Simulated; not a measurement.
The reference is LaAlO3 (space group R-3c, No. 167; a = 5.413 Å, c = 13.193 Å (hexagonal axes)).

(Cell as relaxed with PBE.)

Levels (PAW): PBE (420 eV, no spin-orbit coupling); r2SCAN (500 eV, no spin-orbit coupling).

Each level relaxes its own structure.

```
quantity                         PBE           r2SCAN
-------------------  ---------------  ---------------
volume per atom             11.16 Å³         10.91 Å³
lattice parameter a          5.413 Å          5.368 Å
lattice parameter c         13.193 Å         13.110 Å
band gap                     4.02 eV          4.39 eV
gap character        indirect, F → Γ  indirect, F → Γ
```

PBE's volume per atom lies 0.25 Å³ above r2SCAN's (2.3 %); PBE's lattice parameter a lies 0.045 Å above r2SCAN's (0.8 %); PBE's lattice parameter c lies 0.0836 Å above r2SCAN's (0.6 %); PBE's band gap lies 0.361 eV below r2SCAN's; the two agree on the gap character. Neither level is exact; r2SCAN is the comparison here, not a measurement.

No phonon test of stability was made.
